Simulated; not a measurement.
Take ZnSe in the zinc blende structure (space group F-43m, No. 216; a = 5.7330 Å) as the base. Axes: x, y, z lie along the cube axes.

Now apply this change: the symmetric strain tensor [0.0205 0.0058 0.0023; 0.0058 0.0000 -0.0042; 0.0023 -0.0042 -0.0135]; the atoms relax in the strained cell.

Levels (PAW): PBE (420 eV, scalar-relativistic without spin-orbit coupling); r2SCAN (500 eV, no spin-orbit coupling).

The geometry is relaxed with PBE.

| Property | Result |
|---|---|
| PBE pressure | -0.39 GPa |
| PBE width of the top valence band | 2.52 eV |
| PBE lowest conduction level above the VBM at special points | Γ 1.05 eV; R 2.31 eV; Z 2.40 eV; Y 2.43 eV |

### Question
Predict the pressure, width of the top valence band and lowest conduction level above the VBM at special points from r2SCAN.

### Answer
The pressure falls by 2.14 GPa, from -0.39 GPa to -2.53 GPa; the width of the top valence band increases by 0.044 eV (2.52 eV → 2.57 eV); the lowest conduction level above the VBM at special points becomes Γ 1.61 eV; R 2.80 eV; Z 2.89 eV; Y 2.93 eV (PBE: Γ 1.05 eV; R 2.31 eV; Z 2.40 eV; Y 2.43 eV).

Single points use the geometry relaxed with PBE. Their cutoffs differ, which shifts pressures a little. The levels and masses belong to the bands next to the band gap. No phonon test of stability was made. Labels are those of the standard path for the cell's own space group.
